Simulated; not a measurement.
NaI, response to strain

The reference is NaI in the rock salt structure (space group Fm-3m, No. 225; a = 6.402 Å). Axes: x, y, z lie along the cube axes.

Strains are applied to the cell and any free atomic positions relax; under biaxial strain the out-of-plane vector relaxes too.

All numbers come from PBEsol/PAW, spin-orbit coupling left out.

```tsv
biaxial strain, plane normal [111], relaxed out of plane (%)	out-of-plane strain (%)
0	0.00
0.42	-0.37
0.83	-0.77
1.25	-1.17
1.67	-1.58
2.08	?
2.5	-2.39
```

Fit ε⊥ = −νε + γε² (strains in %) to the rows shown and predict the withheld row.

Least squares on the printed values gives ν = 0.91 (the biaxial Poisson response) and γ = -0.018 (largest residual 0.02 %); this predicts -1.98 %, and the run gives -1.98 %, in agreement.

Stability against distortions was not tested.
